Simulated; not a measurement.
## Hypothetical P4_2/mnm BeBr2: Be → Mg

Base system: BeBr₂ (space group P4_2/mnm, No. 136; a = 7.254 Å, c = 3.315 Å; a hypothetical phase, not in the database extracts checked).

It is then changed as follows: full substitution Be → Mg, then cell and atoms are relaxed.

Method: PBE, no spin-orbit coupling. k-mesh 5×5×8 (Γ-centred); smearing 0.05 eV (Fermi–Dirac), for the changed cell.

The volume per atom drops from 29.07 Å³ to 27.72 Å³ and the c/a ratio rises from 0.457 to 0.610. The shortest interatomic distance rises by 0.374 Å (2.287 Å → 2.661 Å) and the band gap decreases from 3.83 eV to 3.06 eV. The gap is direct at Γ (in the base the valence-band top lies slightly off Γ, 0.003 eV above the level there) and the width of the top valence band rises by 0.07 eV to 1.06 eV. The electron mass (principal values) becomes 0.26, 0.29, 0.29 mₑ (at Γ) (base: 0.28, 0.42, 0.42 mₑ (at Γ)) and the valence-band top at Γ (three highest levels, from the VBM) comes out as 0.00, -0.33, -0.33 eV.

Effective masses come from finite differences of ±0.01 Å⁻¹. No phonon test of stability was made. As relaxed here, MgBr2 is a hypothetical phase, not in the database extracts checked. Be has four Br neighbours in the base, all in one plane with it, as the symmetry kept in the relaxation demands (Be normally prefers a tetrahedron), whereas Mg takes six on relaxing (four at 2.661 Å, two at 2.804 Å), so the shifts reflect this change of structure as well as the change of element.
